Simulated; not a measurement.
```yaml
crystal:
  lattice:
    - [24.00000, 0.00000, 0.00000]
    - [0.00000, 24.00000, 0.00000]
    - [0.00000, 0.00000, 3.84327]
  atoms:
    - { symbol: Na, position: [0.24594, 0.24594, 0.50000] }
    - { symbol: Na, position: [0.22773, 0.41301, 0.50000] }
    - { symbol: Na, position: [0.22773, 0.58699, 0.50000] }
    - { symbol: Na, position: [0.24594, 0.75406, 0.50000] }
    - { symbol: Na, position: [0.41301, 0.22773, 0.50000] }
    - { symbol: Na, position: [0.33133, 0.33133, 0.00000] }
    - { symbol: Na, position: [0.41558, 0.41558, 0.50000] }
    - { symbol: Na, position: [0.32001, 0.50000, 0.00000] }
    - { symbol: Na, position: [0.41558, 0.58442, 0.50000] }
    - { symbol: Na, position: [0.33133, 0.66867, 0.00000] }
    - { symbol: Na, position: [0.41301, 0.77227, 0.50000] }
    - { symbol: Na, position: [0.58699, 0.22773, 0.50000] }
    - { symbol: Na, position: [0.50000, 0.32001, 0.00000] }
    - { symbol: Na, position: [0.58442, 0.41558, 0.50000] }
    - { symbol: Na, position: [0.50000, 0.50000, 0.00000] }
    - { symbol: Na, position: [0.58442, 0.58442, 0.50000] }
    - { symbol: Na, position: [0.50000, 0.67999, 0.00000] }
    - { symbol: Na, position: [0.58699, 0.77227, 0.50000] }
    - { symbol: Na, position: [0.75406, 0.24594, 0.50000] }
    - { symbol: Na, position: [0.66867, 0.33133, 0.00000] }
    - { symbol: Na, position: [0.77227, 0.41301, 0.50000] }
    - { symbol: Na, position: [0.67999, 0.50000, 0.00000] }
    - { symbol: Na, position: [0.77227, 0.58699, 0.50000] }
    - { symbol: Na, position: [0.66867, 0.66867, 0.00000] }
    - { symbol: Na, position: [0.75406, 0.75406, 0.50000] }
```

Calculation: PBE (plane waves to 420 eV, PAW). Mesh 1×1×16. No spin polarisation. It repeats along c; a and b span vacuum. A hypothetical model. It keeps the symmetry and period of its start, so it need not be a minimum against all distortions. Buckling under compression is shut out by symmetry and the short period. The stiffness is from strains of ±1.5 % along the axis with the atoms' positions across it held fixed. It leaves out the sideways contraction, so it is higher than that of a fully relaxed body.

Q: Give the properties of this body.

A: 
```
Quantity                                                                                                              Result
--------------------------------------------------------------------  ------------------------------------------------------
largest distance between nuclei across the axis                                                                      17.25 Å
PBE gap                                                                                                 none (under 0.01 eV)
crossings of the Fermi level between Γ and the zone edge (49 points)  17, each for both spins (ideal conductance 17 × 2e²/h)
work function (PBE)                                                                                                  2.63 eV
axial stiffness dF/dε                                                                                                  32 nN
```
